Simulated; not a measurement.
## Effect of biaxial strain +1.78 %, plane normal [001], relaxed out of plane on BN

The parent structure is BN in the zinc blende structure (space group F-43m, No. 216; a = 3.606 Å). Axes: x, y, z lie along the cube axes.

Modification: tensile biaxial strain of 1.78 % in the plane normal to [001], as in epitaxy on a mismatched substrate; the out-of-plane cell vector and the atoms relax.

Level of theory: PBEsol (PAW, no spin-orbit coupling). Γ-centred 16×16×16 mesh, Fermi–Dirac width 0.05 eV.

```csv
quantity,base,changed,shift
volume per atom,5.86 Å³,6.02 Å³,+0.16 Å³
space group,F-43m (No. 216),I-4m2 (No. 119),–
shortest interatomic distance,1.561 Å,1.576 Å,+0.0143 Å
energy relative to the base (free energy F),0 meV/atom,+10 meV/atom,+10 meV/atom
"pressure (mean of the normal stresses, compression positive)",-0.01 GPa,-9.91 GPa,-9.905 GPa
band gap,4.30 eV,3.82 eV,-0.48 eV
gap character,–,"indirect, Γ → M",–
smallest direct gap,8.81 eV,8.40 eV,-0.403 eV
electron mass,"0.89 mₑ along k, 0.29 mₑ across (at X)","0.86 mₑ along k, 0.30 mₑ across (at M)",–
"valence-band top at Γ (three highest levels, from the VBM)","0.00, 0.00, 0.00 eV","0.00, -0.24, -0.24 eV",–
"valley order (the lowest conduction-band minima on the path, energy above the VBM, named in the base's zone)",X along ⟨100⟩ 4.30 eV,X along [001] 3.82 eV; X along [100] 4.26 eV,–
out-of-plane strain,–,-0.83 %,–
ratio −ε⊥/ε∥,–,0.46,–
```

Cost of the whole job for the changed cell (relaxation, final SCF and bands): around 30 core-seconds (rough).

Effective masses come from finite differences of ±0.01 Å⁻¹. Along k means along the line from Γ to the band edge. Whether these cells are dynamically stable was not tested. k-point labels follow each cell's own Brillouin zone.
